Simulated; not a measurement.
Structure of amorphous Sb₂₄O₃₆ (periodic cell):

```yaml
crystal:
  lattice:
    - [10.32635, -0.05462, -0.15276]
    - [-0.05462, 10.40361, -0.01907]
    - [-0.15276, -0.01907, 9.74985]
  atoms:
    - { symbol: Sb, position: [0.80547, 0.69072, 0.45617] }
    - { symbol: Sb, position: [0.81556, 0.87498, 0.11840] }
    - { symbol: Sb, position: [0.63145, 0.45487, 0.18487] }
    - { symbol: Sb, position: [0.18238, 0.61122, 0.70237] }
    - { symbol: Sb, position: [0.42261, 0.28756, 0.73929] }
    - { symbol: Sb, position: [0.18156, 0.16128, 0.99194] }
    - { symbol: Sb, position: [0.19285, 0.81315, 0.04739] }
    - { symbol: Sb, position: [0.43855, 0.24926, 0.36722] }
    - { symbol: Sb, position: [0.99905, 0.39708, 0.22299] }
    - { symbol: Sb, position: [0.01045, 0.91541, 0.74683] }
    - { symbol: Sb, position: [0.52503, 0.13647, 0.04906] }
    - { symbol: Sb, position: [0.44701, 0.57361, 0.46210] }
    - { symbol: Sb, position: [0.74138, 0.30076, 0.65862] }
    - { symbol: Sb, position: [0.45761, 0.85706, 0.27103] }
    - { symbol: Sb, position: [0.12809, 0.01197, 0.34157] }
    - { symbol: Sb, position: [0.65552, 0.95254, 0.64990] }
    - { symbol: Sb, position: [0.75910, 0.14335, 0.35629] }
    - { symbol: Sb, position: [0.86347, 0.20825, 0.94187] }
    - { symbol: Sb, position: [0.35494, 0.90093, 0.63893] }
    - { symbol: Sb, position: [0.12960, 0.66910, 0.35651] }
    - { symbol: Sb, position: [0.30935, 0.48261, 0.02776] }
    - { symbol: Sb, position: [0.09951, 0.22526, 0.59998] }
    - { symbol: Sb, position: [0.89951, 0.57700, 0.91756] }
    - { symbol: Sb, position: [0.56420, 0.70682, 0.91786] }
    - { symbol: O, position: [0.86890, 0.35977, 0.81524] }
    - { symbol: O, position: [0.02265, 0.12665, 0.86130] }
    - { symbol: O, position: [0.49138, 0.56514, 0.03444] }
    - { symbol: O, position: [0.64337, 0.29834, 0.34203] }
    - { symbol: O, position: [0.71599, 0.60266, 0.85967] }
    - { symbol: O, position: [0.34748, 0.71425, 0.70248] }
    - { symbol: O, position: [0.51827, 0.84933, 0.53568] }
    - { symbol: O, position: [0.92724, 0.74838, 0.02412] }
    - { symbol: O, position: [0.94687, 0.57832, 0.38906] }
    - { symbol: O, position: [0.17671, 0.90747, 0.86682] }
    - { symbol: O, position: [0.31667, 0.96968, 0.35189] }
    - { symbol: O, position: [0.42856, 0.37072, 0.55605] }
    - { symbol: O, position: [0.21950, 0.55768, 0.49713] }
    - { symbol: O, position: [0.61852, 0.06103, 0.21334] }
    - { symbol: O, position: [0.35550, 0.69047, 0.31032] }
    - { symbol: O, position: [0.22632, 0.64311, 0.95226] }
    - { symbol: O, position: [0.15536, 0.19612, 0.40198] }
    - { symbol: O, position: [0.65261, 0.59561, 0.38351] }
    - { symbol: O, position: [0.38451, 0.21488, 0.15598] }
    - { symbol: O, position: [0.49930, 0.98889, 0.75673] }
    - { symbol: O, position: [0.64227, 0.09909, 0.51444] }
    - { symbol: O, position: [0.82974, 0.83039, 0.31648] }
    - { symbol: O, position: [0.07459, 0.31567, 0.04753] }
    - { symbol: O, position: [0.32283, 0.43035, 0.82292] }
    - { symbol: O, position: [0.86924, 0.24969, 0.52391] }
    - { symbol: O, position: [0.74968, 0.13791, 0.77675] }
    - { symbol: O, position: [0.61846, 0.30528, 0.04435] }
    - { symbol: O, position: [0.37944, 0.86621, 0.07303] }
    - { symbol: O, position: [0.65349, 0.77533, 0.08740] }
    - { symbol: O, position: [0.86928, 0.47736, 0.09194] }
    - { symbol: O, position: [0.27617, 0.17392, 0.68798] }
    - { symbol: O, position: [0.05959, 0.03493, 0.59529] }
    - { symbol: O, position: [0.07325, 0.76434, 0.63316] }
    - { symbol: O, position: [0.44307, 0.43909, 0.29711] }
    - { symbol: O, position: [0.10864, 0.05040, 0.13563] }
    - { symbol: O, position: [0.13786, 0.52985, 0.21352] }
```

Methods: PBE-D3(BJ), scalar-relativistic without spin-orbit coupling; r2SCAN, scalar-relativistic without spin-orbit coupling; HSE06-D3(BJ), scalar-relativistic without spin-orbit coupling. Neutral PBE cell, which sets geometry, pressure and energy: sampling: a 2×2×2 Γ-centred mesh; Fermi-Dirac width 0.02 eV; no spin polarisation. Exact exchange is cut at the faces of this 10 Å cell, which leaves hybrid gaps a finite-size error.

The cell was made by melting and quenching with the CHGNet potential and then relaxed with DFT. O atoms were pushed apart during the dynamics, to hinder bonds among them. The hot cell started wider than the set density and was brought back towards it in steps. It is the lowest in DFT energy of 8 quenches. It is a model cell: composition and starting density were chosen by hand, and all elements were melted together. The geometry includes D3(BJ) dispersion. A short ab initio anneal came between quench and relaxation. The simulated quench is rapid and tends to freeze in more defects than a deposited or slowly cooled glass has. A cell of this size samples the disorder only roughly. Volume and shape were free in the relaxation.

Give the pressure and the spacing of the highest filled and lowest empty levels.


```yaml
Pressure on a 2×2×2 Γ-centred mesh: -0.07 GPa
Largest force and stress component on that mesh (the relaxation ran on the zone centre alone): 0.14 eV/Å and 0.1 GPa
Gap on a 2×2×2 Γ-centred mesh (PBE): 1.94 eV
Gap at the zone centre (PBE): 2.14 eV
Gap at the zone centre (r2SCAN): 2.39 eV
Gap at the zone centre (HSE06): 3.03 eV
Distance between the nearest levels spread over more than a fifth of the atoms or a third of the atoms of their main element (six at least) (PBE, zone centre): 2.14 eV
```

At PBE and the zone centre, how localised are the states just below and above the Fermi level (participation number: the atoms over which a state spreads)?

The highest filled state is spread over 14.8 atoms' worth, largest on O42, with weights by element (charge in smoothed Voronoi cells) O 0.65, Sb 0.35. The lowest empty state is spread over 23.6 atoms' worth, largest on Sb17, with weights by element (charge in smoothed Voronoi cells) Sb 0.59, O 0.41.

Bonds are counted up to Sb-Sb 3.25 Å, Sb-O 2.76 Å, O-O 1.58 Å. Two cations that share two anions don't count as bonded, nor two that share one unless they lie closer than Sb-Sb 2.97 Å.
